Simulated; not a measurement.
Base system: Sb₂Te₃ in the Bi2Te3 type structure (space group R-3m, No. 166; a = 4.276 Å, c = 29.825 Å (hexagonal axes)). Axes: x lies along a and z along c of the hexagonal cell.

Calculations: unnamed code, PBE-D3(BJ), PAW, cutoff 420 eV, spin-orbit coupling left out.

Base values:

The shortest interatomic distance is 3.005 Å.

Perturbation: uniaxial strain ε_xx = +1.42 %, all other strain components held at zero; the atoms relax in the strained cell.

How does this affect the stress, largest internal atomic displacement, energy relative to the base and shortest interatomic distance?

The stress (xx, yy, zz, yz, xz, xy; compression positive) is (-1.11, -0.27, -0.37, 0.25, 0.00, 0.00) GPa; the largest internal atomic displacement is 0.021 Å; the energy grows by 1.6 meV/atom; the shortest interatomic distance is nearly the same (3.005 Å against 3.006 Å).

Whether these cells are dynamically stable was not tested.
